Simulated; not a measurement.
# Response to strain in Pd

Take Pd in the fcc (Cu type) structure (space group Fm-3m, No. 225; a = 3.841 Å; relaxed with 0.1 eV smearing) as the base. Axes: x, y, z lie along the cube axes.

Strains are applied to the cell and any free atomic positions relax; under biaxial strain the out-of-plane vector relaxes too.

Calculations: LDA, PAW, 420 eV (scalar-relativistic without spin-orbit coupling).

Candidates:
(a) biaxial strain −0.50 %, plane normal [001], relaxed out of plane
(b) biaxial strain −1.00 %, plane normal [001], relaxed out of plane
(c) biaxial strain +3.00 %, plane normal [001], relaxed out of plane
(d) biaxial strain −2.00 %, plane normal [001], relaxed out of plane

Notes on the quantities. in-plane stress: mean in-plane stress (compression positive).

Q: Order them by in-plane stress, highest first.

A: (d) biaxial strain −2.00 %, plane normal [001], relaxed out of plane (+4.3 GPa), (b) biaxial strain −1.00 %, plane normal [001], relaxed out of plane (+2.0 GPa), (a) biaxial strain −0.50 %, plane normal [001], relaxed out of plane (+0.9 GPa), (c) biaxial strain +3.00 %, plane normal [001], relaxed out of plane (-3.8 GPa)

Stability against distortions was not tested. The final runs are not spin-polarised.
